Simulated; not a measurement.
Band gap of In2Se3 (model structure, from the Nb2Se3 type, P3m1, No. 156) at several levels of theory

No measured value is used here.

```
level (code)         value (eV)
-------------------  ----------
LDA               0.00
PBE               0.00
PBE+SOC           0.00
PBEsol            0.00
PBEsol+SOC        0.00
r²SCAN            0.01
r²SCAN+SOC        0.00
HSE06             0.31
```

Computed values are for a static lattice. Levels without +SOC have no spin–orbit coupling; where heavier elements are present it shifts gaps, mostly down, and can invert bands. A gap of zero means that the bands touch or overlap; how far they overlap is not shown.  HSE06: PBE has no gap here, and a hybrid on a coarse mesh can open a false one. HSE06: the gap is read on the k mesh or supercell of the run alone and can be too large. Values are at the PBE-D3(BJ) cell. Cutoffs and k meshes differ between the levels. The program's density-functional and Hartree–Fock values are scalar-relativistic unless marked +SOC, with PAW data made under PBE.

A model structure was made by putting elements into a prototype or built by hand; it is no filed structure, need not be a known phase, and can be a saddle point held by its symmetry.

The program is an electronic-structure code.
